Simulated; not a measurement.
Starting structure for H on the 1x1 (0001) surface of hexagonal WC (cut with top plane W), one in a 2x1 cell, started at the site 'top W'.

Host crystal: hexagonal WC, a metal or without a clear band gap (PBE).

```xyz
15
Lattice="5.8441 0.0000 0.0000 -1.4610 2.5306 0.0000 0.0000 0.0000 28.0000" Properties=species:S:1:pos:R:3 pbc="T T T"
W      0.0000     0.0000     9.7753
W      2.9221     0.0000     9.7753
C      1.4610     0.8435    11.1335
C      4.3831     0.8435    11.1335
W      0.0000     0.0000    12.5749
W      2.9221     0.0000    12.5749
C      1.4610     0.8435    14.0000
C      4.3831     0.8435    14.0000
W      0.0000     0.0000    15.4251
W      2.9221     0.0000    15.4251
C      1.4610     0.8435    16.8665
C      4.3831     0.8435    16.8665
W      0.0000     0.0000    18.2247
W      2.9221     0.0000    18.2247
H      2.9221     0.0000    20.2047
```

Calculation: PBE (plane waves to 420 eV, PAW).

Model: 15-atom slab, 8.4 Å thick at the start under the adsorbate (thin: gaps and levels are the slab's own), 6x12x1 mesh, Fermi-Dirac 0.1 eV, dipole correction, 6 atoms held, the rest relaxed; start symmetry kept, larger cells not searched; no spin, no spin-orbit, no U, no dispersion correction. Held atoms (counted from 1): 1, 2, 3, 4, 5, 6.

Task: Which atoms move most when this structure relaxes, how far, and what energy is gained?

Result: the energy falls by 1.29 eV. At the end it is bonded to 3 W. In PBE it is, or lies within 0.03 eV of, the lowest of the starts that converged. Moves over a fifth of the largest (Å, atoms counted from 1):

```csv
atom,Δx,Δy,Δz
H15,-1.46,-0.84,-0.97
```

Path of the relaxation:

| step | E − E_final (eV) | largest force component (eV/Å) |
|---|---|---|
| 1 | 1.288 | 2.135 |
| 3 | 1.071 | 0.163 |
| 5 | 1.041 | 0.247 |
| 7 | 0.915 | 0.349 |
| 10 | 0.450 | 0.708 |
| 12 | 0.080 | 0.400 |
| 14 | 0.000 | 0.059 |
| 16 | 0.000 | 0.003 |
